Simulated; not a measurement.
Bi2Te3: stacking variants

The reference is Bi₂Te₃ in the Bi2Te3 type structure (space group R-3m, No. 166; a = 4.3871 Å, c = 30.2858 Å (hexagonal axes)).

Each stacking is fully relaxed; shifts [u, v] are in units of the layer's in-plane vectors (at 120° in hexagonal layers), while a₁, a₂ are such vectors taken at 60°. A layer is one Te–Bi–Te–Bi–Te block. In the reference each layer is shifted from the last by −(a₁+a₂)/3; the opposite shift, +(a₁+a₂)/3, puts Te directly over Te across the gap.

Calculations: PBE-D3(BJ), PAW, 420 eV (without spin-orbit coupling).

Candidates:
(a) one layer a cell, next layer shifted by (a₁+a₂)/3, start R-3m
(b) two layers a cell, second shifted by (a₁+a₂)/3, start P-3m1
(c) one layer a cell, next layer shifted by [0, 0], start P-3m1

Notes on the quantities. energy relative to the base: σ→0.

Task: Order them by energy relative to the base, lowest first.

Result: (c) one layer a cell, next layer shifted by [0, 0], start P-3m1 (+16 meV/atom), (b) two layers a cell, second shifted by (a₁+a₂)/3, start P-3m1 (+23 meV/atom), (a) one layer a cell, next layer shifted by (a₁+a₂)/3, start R-3m (+45 meV/atom)

Whether these cells are dynamically stable was not tested.
